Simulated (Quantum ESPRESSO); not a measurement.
## One base run on SiO₂ (Pmma, 18 atoms in the cell) and variants with one or a few settings moved

```xyz
18
Lattice="5.1885 0.0000 0.0000 0.0000 7.3699 0.0000 0.0000 0.0000 8.0457" Properties=species:S:1:pos:R:3 pbc="T T T"
Si     1.2971     1.5576     0.8469
Si     3.8914     5.8123     7.1988
Si     1.2971     5.8123     0.8469
Si     3.8914     1.5576     7.1988
Si     1.2971     3.6849     3.1127
Si     3.8914     3.6849     4.9330
O      0.0000     1.9358     0.0000
O      0.0000     5.4341     0.0000
O      2.5943     5.4341     0.0000
O      2.5943     1.9358     0.0000
O      1.2971     0.0000     1.1930
O      3.8914     0.0000     6.8527
O      1.2971     2.3722     2.2078
O      3.8914     4.9977     5.8379
O      1.2971     4.9977     2.2078
O      3.8914     2.3722     5.8379
O      2.5943     3.6849     4.0228
O      0.0000     3.6849     4.0228
```

Base run A: Quantum ESPRESSO with LDA (PZ), GBRV 1.5 ultrasoft (LDA) pseudopotentials, self-consistent single point.

Its settings: ecutwfc = 40 Ry; ecutrho = 200 Ry; occupations = fixed; potentials = {Si: si_lda_v1.uspp.F.UPF, O: o_lda_v1.2.uspp.F.UPF}; K_POINTS = automatic 5 3 3 0 0 0; nbnd = 50; conv_thr = 1e-09 Ry.

The starting cell comes from a database of computed structures (which also holds hypothetical and non-ambient phases and stackings), without a prior relaxation at this level. Its lattice was rescaled by a random factor within 2.5 % of one. In the base run, with a pressure of about 3 GPa the cell is away from its equilibrium volume at this level.

ΔF is the free energy per atom less that of run A. A dash stands where there is no value to compare (another energy zero or no entropy term, no result, no spin, no clean gap, or a mesh too coarse for one). Total energies depend on the potentials, the functional and any Hubbard or dispersion term, so they are compared only between runs that share all of them.

Run A gave: pressure (GPa) 3.39; largest force (eV/Å) 0.236; gap on the mesh (eV) 5.495; k-points 12.

Runs:
- B: occupations: fixed → smearing; nbnd: 50 → default; smearing: default → fermi-dirac; degauss: default → 0.02205 Ry
- C: conv_thr: 1e-09 Ry → 7.3e-10 Ry
- D: ecutrho: 200 Ry → 400 Ry
- E: ecutwfc: 40 Ry → 46 Ry; ecutrho: 200 Ry → 230 Ry
- F: K_POINTS: automatic 5 3 3 0 0 0 → automatic 5 3 3 1 1 1
- G: pseudopotentials: {Si: si_lda_v1.uspp.F.UPF, O: o_lda_v1.2.uspp.F.UPF} → {Si: si_pbe_v1.uspp.F.UPF, O: o_pbe_v1.2.uspp.F.UPF}; input_dft: default → blyp [BLYP]
- H: K_POINTS: automatic 5 3 3 0 0 0 → automatic 10 7 7 0 0 0
- I: diagonalization: default → paro
- J: conv_thr: 1e-09 Ry → 1e-05 Ry
- K: mixing_ndim: default → 20
- L: mixing_beta: default → 0.5

Q: What does run F change against A?

A: The free energy hardly moves (within 1 meV/atom), the pressure stays at 3.39 GPa, the largest force stays at 0.236 eV/Å and the gap on the mesh goes from 5.495 to 5.854 eV. The latter is an effect of sampling, not a change in the bands: the shifted mesh leaves out Γ.

Q: What does run G change against A?

A: The pressure goes from 3.39 to 10.56 GPa, the largest force goes from 0.236 to 0.583 eV/Å and the gap on the mesh goes from 5.495 to 5.619 eV.

Q: What does run E change against A?

A: The free energy falls by 1.2 meV/atom, the pressure hardly changes (3.39 to 3.29 GPa), the largest force stays at 0.236 eV/Å and the gap on the mesh hardly changes (5.495 to 5.496 eV).

```tsv
run	ΔF (meV/atom)	pressure (GPa)	largest force (eV/Å)	gap on the mesh (eV)	k-points
A	0.00	3.39	0.236	5.495	12
B	0.00	3.39	0.236	5.495	12
C	0.00	3.39	0.236	5.495	12
D	-0.05	3.39	0.236	5.495	12
E	-1.23	3.29	0.236	5.496	12
F	0.00	3.39	0.236	5.854	12
G	–	10.56	0.583	5.619	12
H	0.00	3.39	0.236	5.495	96
I	0.00	3.39	0.236	5.495	12
J	0.00	3.48	0.236	5.495	12
K	0.00	3.39	0.236	5.495	12
L	0.00	3.39	0.236	5.495	12
```
